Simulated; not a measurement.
## Step by step: energy of one form of CsP(HO2)2 over another

This concerns the energy of one form of CsP(HO2)2 over another. The value is E(A) − E(B), in meV per atom.

A: CsP(HO2)2 (P2₁/m), 16 atoms in the cell; this is a cell whose start was taken from, or built on, an entry of a structure database, and that this text hasn't matched to a measured one.
```
CELL_PARAMETERS angstrom
      4.97118     0.00000    -0.05973
      0.00000     6.49146     0.00000
     -2.56356     0.00000     7.70994
ATOMIC_POSITIONS crystal
  Cs 0.95168 0.75000 0.73145
  Cs 0.04832 0.25000 0.26855
  H  0.82166 0.25000 0.65812
  H  0.17834 0.75000 0.34188
  H  0.50000 0.00000 0.00000
  H  0.50000 0.50000 0.00000
  P  0.46643 0.25000 0.77120
  P  0.53357 0.75000 0.22880
  O  0.60583 0.25000 0.61954
  O  0.39417 0.75000 0.38046
  O  0.14665 0.25000 0.68109
  O  0.85335 0.75000 0.31891
  O  0.58016 0.05218 0.88122
  O  0.41984 0.94782 0.11878
  O  0.41984 0.55218 0.11878
  O  0.58016 0.44782 0.88122
```

B: CsP(HO2)2 (P2₁), 16 atoms in the cell; this is a cell whose start was taken from, or built on, an entry of a structure database, and that this text hasn't matched to a measured one.
```
CsH2O4P
1.0
    4.97485     0.00000     0.01923
    0.00000     6.47352     0.00000
   -2.25167     0.00000     7.74511
Cs H P O
2 4 2 8
Direct
  0.27411   0.21690   0.73198
  0.72589   0.71690   0.26802
  0.03974   0.98422   0.02927
  0.96026   0.48422   0.97073
  0.66535   0.22536   0.34599
  0.33465   0.72536   0.65401
  0.19965   0.23080   0.23434
  0.80035   0.73080   0.76566
  0.21065   0.01996   0.13251
  0.78935   0.51996   0.86749
  0.19981   0.41712   0.11769
  0.80019   0.91712   0.88231
  0.03115   0.72604   0.67589
  0.96885   0.22604   0.32411
  0.48718   0.22310   0.38397
  0.51282   0.72310   0.61603
```

In A, half of the protons sit at inversion centres, midway between two oxygens, and symmetry holds them there; in B every proton is bound to one oxygen. A is thus an idealised average of a form with disordered protons, and its static energy needn't be that of a true minimum.

The program with PAW potentials; structures come from PBE relaxations, nuclei static, no net charge. The program runs with its default PAW set. Other levels take these structures. The lattices are those relaxed with PBE, so at other levels the solids can be strained. A dispersion term (D3(BJ), or D4 for r2SCAN) was computed beside these levels and is taken off wherever the name lacks it. The runs are scalar-relativistic, without spin-orbit coupling.

Total energies of the cells in eV, at zero smearing width. They compare only within one column; the weights balance every element.

```json
[
 {"cell": "A: CsP(HO2)2 (P2₁/m)", "atoms": "16", "weight": "+1", "r2SCAN": "-17513.04353"},
 {"cell": "B: CsP(HO2)2 (P2₁)", "atoms": "16", "weight": "−1", "r2SCAN": "-17513.13767"}
]
```

r2SCAN: (-17513.04353) − (-17513.13767) = 0.094 eV; dividing by 16 atoms gives 6 meV/atom.

What follows from the r2SCAN value: Against the thermal energy at 300 K, k_BT = 25.9 meV, the difference of 5.9 meV per atom is 0.23 k_BT. To turn the order at 1000 K, where k_BT = 86.2 meV, the higher one would need 0.068 k_B per atom more entropy.
